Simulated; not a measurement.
Note on Be wires along [11-20]

Levels: PBE (plane waves to 420 eV, PAW). Each body is periodic along its axis alone, with about 11 Å of vacuum beside it. Idealised models, cut from the bulk lattice. Each keeps the symmetry and period of its start, and lower forms weren't sought.

| atoms a period | period (Å) | width (Å) | energy over the bulk (meV/atom) | ideal conductance (e²/h) |
|---|---|---|---|---|
| 7 | 2.17 | 3.9 | 825 | 6 |
| 9 | 2.20 | 4.8 | 654 | – |
| 19 | 2.20 | 7.9 | 465 | – |

The energy over the bulk goes from 825 to 465 meV/atom as the share of surface atoms falls. Spread over a cylinder 2.5 Å wider than the nuclei (energy × atoms / period / circumference), it is a surface energy of 2.1 J/m² for the thinnest wire and 2.0 J/m² for the thickest; edges and the choice of radius enter both.
